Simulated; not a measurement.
Ce: pressure series

Consider Ce in the fcc (Cu type) structure (space group Fm-3m, No. 225; a = 4.6644 Å).

Cell and atoms are relaxed at each pressure.

Level of theory: r2SCAN, without spin-orbit coupling, earlier PAW set.

```tsv
pressure (GPa)	volume per atom (Å³/atom)
-1	25.992
0	25.371
0.3	25.208
0.7	24.984
1.5	?
3	23.908
5	23.138
7.5	22.331
10	21.658
```

Q: Fit the third-order Birch–Murnaghan form P(V) = (3B₀/2)[(V₀/V)^(7/3) − (V₀/V)^(5/3)]·[1 + (3/4)(B₀′ − 4)((V₀/V)^(2/3) − 1)] (squares taken in P) to the rows shown and predict the withheld row.

A: Least squares on the printed values gives V₀ = 25.374 Å³/atom, B₀ = 43.9 GPa, B₀′ = 4.6; this predicts 24.580 Å³/atom, and the run gives 24.576 Å³/atom, 0.004 lower.

The 4f electrons are in the valence with no U and their state was not checked, so volumes and moments can be off. Load acts through the strain it causes; cell and atoms are relaxed under it. Whether these cells are dynamically stable was not tested. Competing high-pressure phases were not computed. Starting moments died away, wholly or in part, for the base; another magnetic solution may exist. The final runs are not spin-polarised.
